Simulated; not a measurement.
The structure below was relaxed with PBEsol, spin-orbit coupling left out, earlier PAW set.

Space group P6/mmm (No. 191); a = 2.6615 Å, b = 2.6615 Å, c = 3.7560 Å, α = 90.00°, β = 90.00°, γ = 120.00°

```tsv
atom	site	symmetry	x	y	z
Ti	1a	6/mmm	0.0000	0.0000	0.0000
C	2d	-6m2	0.3333	0.6667	0.5000
```

Q: Write out a cell with all atoms.

A: 
```xyz
3
Lattice="2.6615 0.0000 0.0000 -1.3307 2.3049 0.0000 0.0000 0.0000 3.7560" Properties=species:S:1:pos:R:3 pbc="T T T"
Ti     0.0000     0.0000     0.0000
C      0.0000     1.5366     1.8780
C      1.3307     0.7683     1.8780
```
This is the conventional cell.

Stability against distortions was not tested. The final runs are not spin-polarised. The cell was made from TiB2 by this change: B → C; the result is a hypothetical phase, not in the database extracts checked. TiC2 changed shape or symmetry markedly on relaxing and may have left the parent's structure type.
